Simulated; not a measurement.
The starting structures come from a database of crystals and need not be the phases stable at ambient conditions.

 Where the default PAW files enter, the runs use the earlier of the program's two default sets.

Inside the gap of an insulator the Bloch states are evanescent, with a wavenumber k + iκ along the transport direction.

Given:

```
BaBr2H4O2
1.0
    6.41773     0.00000     0.00000
    2.30187     5.99071     0.00000
    2.80483     1.92703     7.78034
Ba H Br O
2 8 4 4
Direct
  0.10085   0.89915   0.25000
  0.89915   0.10085   0.75000
  0.77391   0.40579   0.04533
  0.22609   0.59421   0.95467
  0.59421   0.22609   0.45467
  0.40579   0.77391   0.54533
  0.61465   0.24259   0.12797
  0.38535   0.75741   0.87203
  0.75741   0.38535   0.37203
  0.24259   0.61465   0.62797
  0.68894   0.74308   0.15113
  0.31106   0.25692   0.84887
  0.25692   0.31106   0.34887
  0.74308   0.68894   0.65113
  0.77008   0.24848   0.05731
  0.22992   0.75152   0.94269
  0.75152   0.22992   0.44269
  0.24848   0.77008   0.55731
```

Space group of this cell: C2/c. The cell is taken as given; by r2SCAN its mean pressure is -1.8 GPa.

Transport runs along the normal of the first two printed cell vectors.

The gap is the functional's own. No spin-orbit coupling. Mid-gap values are interpolated on the energy grid.

**Question.** Give the band gap and the smallest decay constant κ at mid-gap that the program with r2SCAN yields.

**Answer.** Gap 5.00 eV on a 6×6×4 mesh; κ = 0.347 1/Å, at the zone centre.
